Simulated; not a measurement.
**Unnamed-code run on the (100) slab of Sc (cut from a parent of space group no. 194; 4 atoms in the cell): self-consistent single point**

Method of the run: PBE, PAW files (plane waves; the unnamed code).

This input was run:

Unnamed-code input:
```yaml
crystal:
  lattice:
    - [3.266865, 0.000000, 0.000000]
    - [0.000000, 5.293109, 0.000000]
    - [0.000000, 0.000000, 15.800400]
  atoms:
    - { symbol: Sc, position: [0.500000, 0.250000, 0.379737] }
    - { symbol: Sc, position: [0.000000, 0.750000, 0.439869] }
    - { symbol: Sc, position: [0.000000, 0.250000, 0.560131] }
    - { symbol: Sc, position: [0.500000, 0.750000, 0.620263] }
basis:
  ecutwfc: 420.0 eV
kpoints:
  mp_grid:
    grid: [10, 6, 1]
hamiltonian:
  xc: pbe
  pseudopotentials:
    paw: { folder: ./paw }
    kind: paw
scf:
  occupations:
    method: cold
    width: 0.2 eV
output:
  forces: true
  eigenvalues: true
  stress: true
```

Log, with long lists cut:

```
Pseudopotentials: kind: paw
Pseudopotential: Sc, paw, valence charge 11
Crystal: 4 atoms, lattice volume = 273.219 Å³
Basis set: ecut = 420 eV, 5363 PW (Γ), exchange–correlation on 48×72×216 points (8 copies of the dense FFT grid, shifted against one another)
Bands: 27, of which v1, the nominal top of the filled ones, is band 22 counted from 1 (21 counted from 0)
Symmetry: 8 space group operations
Space group: Pmma (ITA 51), of the structure as read, at distance tolerance 6.5e-5 Å
k-points: 24 of 60
Initial density: superposition of atomic densities (neutral atoms: chi_scale 0, normalization atom)
Initial wavefunctions: pseudopotential atomic-orbital guess
Eigensolver: davidson
Functional: x = pbe(κ = 0.804, μ = 0.2195149727645171), c = pbe(β = 0.06672455060314922)
SCF iter   1: F=—  HF=-8543.165611 eV  |F-HF|=—  |Δ(HF+E_count)|=         —  Δρ=2.43e-2  dr2=1.46e1  ethr=3.10e-3  ⟨swp⟩=7.5  Hψ=3122  notcnv=0
all-band conjugate gradients solve this SCF's bands
preconditioner: auto → LDOS
SCF iter   2: F=—  HF=-8540.759826 eV  |F-HF|=—  |Δ(HF+E_count)|=    2.41e0  S|Δr|=    0.00e0  Δρ=1.64e-2  dr2=3.24e0  ethr=3.10e-3  ⟨swp⟩=4.6  Hψ=1910  notcnv=0  defer=2
SCF iter   3: F=—  HF=-8540.652681 eV  |F-HF|=—  |Δ(HF+E_count)|=   1.07e-1  S|Δr|=    0.00e0  Δρ=5.48e-3  dr2=5.25e-1  ethr=3.10e-3  ⟨swp⟩=3.2  Hψ=1453  notcnv=0
SCF iter   4: F=—  HF=-8540.594011 eV  |F-HF|=—  |Δ(HF+E_count)|=   5.87e-2  S|Δr|=    0.00e0  Δρ=2.01e-3  dr2=3.29e-2  ethr=1.19e-3  ⟨swp⟩=2.0  Hψ=871  notcnv=0
SCF iter   5: F=—  HF=-8540.594132 eV  |F-HF|=—  |Δ(HF+E_count)|=   1.21e-4  S|Δr|=    0.00e0  Δρ=7.00e-4  dr2=5.13e-3  ethr=7.49e-5  ⟨swp⟩=2.2  Hψ=811  notcnv=0
SCF iter   6: F=—  HF=-8540.594311 eV  |F-HF|=—  |Δ(HF+E_count)|=   1.78e-4  S|Δr|=    0.00e0  Δρ=4.40e-4  dr2=9.93e-4  ethr=1.17e-5  ⟨swp⟩=2.0  Hψ=757  notcnv=0
SCF iter   7: F=—  HF=-8540.594288 eV  |F-HF|=—  |Δ(HF+E_count)|=   2.31e-5  S|Δr|=    0.00e0  Δρ=1.66e-4  dr2=2.78e-4  ethr=2.26e-6  ⟨swp⟩=2.1  Hψ=819  notcnv=0
SCF iter   8: F=—  HF=-8540.594265 eV  |F-HF|=—  |Δ(HF+E_count)|=   2.31e-5  S|Δr|=    0.00e0  Δρ=6.31e-5  dr2=3.51e-5  ethr=6.32e-7  ⟨swp⟩=2.0  Hψ=722  notcnv=0
SCF iter   9: F=—  HF=-8540.594321 eV  |F-HF|=—  |Δ(HF+E_count)|=   5.62e-5  S|Δr|=    0.00e0  Δρ=1.11e-5  dr2=4.58e-7  ethr=7.97e-8  ⟨swp⟩=2.1  Hψ=816  notcnv=0
SCF iter  10: F=-8540.594321 eV  HF=-8540.594321 eV  |F-HF|=2.41e-9  |Δ(HF+E_count)|=   4.48e-7  S|Δr|=    0.00e0  Δρ=5.31e-6  dr2=7.94e-8  ethr=2.27e-10  ⟨swp⟩=11.7  Hψ=3571  notcnv=0
SCF 1 converged in 10 iterations: F = -8540.594321 eV  dr2 = 7.94e-8
SCF converged after 10 iterations
Stability not checked (fill_not_monotonic)
Free energy (F): -8540.594321 eV
Harris-Foulkes:  -8540.594321 eV  (|F-HF|=2.41e-9)
Internal energy: -8540.612344 eV  (E = F + TS)
E sigma→0 (E₀):  -8540.600329 eV
Entropy (-TS):   0.018023 eV (4.506 meV/atom)
Fermi energy:    1.231699 eV
--- Per-component energies (eV) ---
  E_band       = -1038.570681
  E_kinetic    = 819.381272
  E_local      = -15056.941563  (includes V_loc(G=0)·N_el)
  E_nonlocal   = 575.554194
  E_hartree    = 6865.551119
  E_xc         = -336.663913
  E_vxc        = -413.007430  (∫ρ·V_xc dr)
  E_paw        = -3964.445324  (= ΣΔE_a)
  E_vpaw       = -694.650459  (= ΣTr[D̂ρ^β])
  E_aug_tail   = 0.000174  (compensation charges beyond the density's cutoff)
  E_ewald      = 2556.951697
  E_smearing   = 0.018023  (= −TS)
  E_closure    = -0.000000  (closes the sum)
  Σ components = -8540.594321   (vs F -8540.594321, Δ=0.00e0)
--- Forces (eV/Å), atoms counted from 1 ---
  atom   1  Sc     0.00000000     0.00000000     0.34815571
  atom   2  Sc     0.00000000     0.00000000     0.68990490
  atom   3  Sc     0.00000000     0.00000000    -0.68990490
  atom   4  Sc     0.00000000     0.00000000    -0.34815571
  max |Σ_I F_I| component: 0.00e0 eV/Å
--- Stress (GPa, compression-positive) ---
       -0.208878       0.000000       0.000000
        0.000000      -2.085524       0.000000
        0.000000       0.000000      -1.547574
  P = ⅓ Tr σ = -1.2807 GPa (-12.807 kbar)
  The stress holds the Pulay correction. Without it, at fixed plane waves, as pw.x and ABINIT print it: P = -1.2826 GPa
--- Band table (eV; the first three rows and the last of 24) ---
  k-point 0: bands = ["-48.6866", "-48.6842", "-48.3721", "-48.3546", "-27.4012", "-27.3956", "-27.3554", "-27.3301", "-27.1483", "-27.1389", "-27.0203", "-26.9678", "-26.9503", "-26.8931", "-26.8844", "-26.8450", "-3.1773", "-1.6182", "0.1021", [...]
  k-point 1: bands = ["-48.6861", "-48.6841", "-48.3713", "-48.3561", "-27.4042", "-27.3989", "-27.3429", "-27.3239", "-27.1464", "-27.1383", "-27.0150", "-26.9935", "-26.9294", "-26.8938", "-26.8863", "-26.8590", "-3.0058", "-1.4872", "-0.1713", [...]
  k-point 2: bands = ["-48.6850", "-48.6839", "-48.3687", "-48.3600", "-27.4078", "-27.4039", "-27.3198", "-27.3124", "-27.1421", "-27.1374", "-27.0139", "-27.0070", "-26.9150", "-26.8950", "-26.8906", "-26.8892", "-2.5122", "-1.1491", "-0.8488", [...]
  k-point 23: bands = ["-48.6646", "-48.6646", "-48.3456", "-48.3456", "-27.3760", "-27.3760", "-27.3697", "-27.3697", "-27.3116", "-27.3116", "-27.0514", "-27.0514", "-26.9947", "-26.9947", "-26.8823", "-26.8823", "0.0757", "0.0757", "0.2291", [...]
```

The run converged in 10 iterations.

The starting cell comes from a database of computed structures (which also holds hypothetical and non-ambient phases and stackings), without a prior relaxation at this level. The slab is cut from that crystal, and its faces are unrelaxed. Its lattice was rescaled in the plane by a random factor within 2.5 % of one.
